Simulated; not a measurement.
Base system: CdIn$_{2}$Te$_{4}$ (space group I-4, No. 82).

```yaml
crystal:
  lattice:
    - [-3.11691, 3.11691, 6.20999]
    - [3.11691, -3.11691, 6.20999]
    - [3.11691, 3.11691, -6.20999]
  atoms:
    - { symbol: Cd, position: [0.00000, 0.00000, 0.00000] }
    - { symbol: In, position: [0.50000, 0.50000, 0.00000] }
    - { symbol: In, position: [0.75000, 0.25000, 0.50000] }
    - { symbol: Te, position: [0.36157, 0.41904, 0.50245] }
    - { symbol: Te, position: [0.58096, 0.08341, 0.94253] }
    - { symbol: Te, position: [0.91659, 0.85912, 0.49755] }
    - { symbol: Te, position: [0.14088, 0.63843, 0.05747] }
```

Cartesian axes are those of the cell as printed.

All numbers come from PBEsol (plane waves to 420 eV, PAW, no SOC).

It is then changed as follows: the cell is scaled by 0.9925 in all directions; the atoms relax in the strained cell.

Problem. Predict the stress tensor and what it implies for the stiffness.

Solution. Stress of the strained cell less that of the base (GPa, compression positive):
```
   0.62    0.00    0.00
   0.00    0.62    0.00
   0.00    0.00    0.65
```

Then B = −ΔP/(ΔV/V₀) with ΔV/V₀ = -0.0223 gives secant stiffness values (nonlinear terms included at this strain): B (at held cell shape, above the free-shape value) ≈ 28 GPa.

No phonon test of stability was made.

The program is a first-principles code.
